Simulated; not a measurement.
**MgSe: response to strain**

Consider MgSe in the wurtzite structure (space group P6_3mc, No. 186; a = 4.223 Å, c = 6.815 Å; a cell from a computed database, its experimental status unchecked). Axes: x lies along a and z along c of the hexagonal cell.

Strains are applied to the cell and any free atomic positions relax; under biaxial strain the out-of-plane vector relaxes too.

The values are results of plane-wave PAW DFT at the r2SCAN level (unnamed code 500 eV), no spin-orbit coupling, earlier PAW set, not measurements.

Candidates:
(a) biaxial strain +4.34 %, plane normal [001], relaxed out of plane
(b) biaxial strain +0.41 %, plane normal [001], relaxed out of plane
(c) isotropic strain −4.66 %
(d) isotropic strain −1.58 %
(e) uniaxial strain ε_yy = +0.32 %

Base values:

```
Item        Value
--------  -------
Band gap  3.35 eV
```

Question: Order them by band gap, highest first.

Answer: (c) isotropic strain −4.66 % (4.06 eV), (d) isotropic strain −1.58 % (3.58 eV), (e) uniaxial strain ε_yy = +0.32 % (3.33 eV), (b) biaxial strain +0.41 %, plane normal [001], relaxed out of plane (3.30 eV), (a) biaxial strain +4.34 %, plane normal [001], relaxed out of plane (2.83 eV)

Whether these cells are dynamically stable was not tested. This is not the structure that MgSe has at room temperature and ambient pressure.
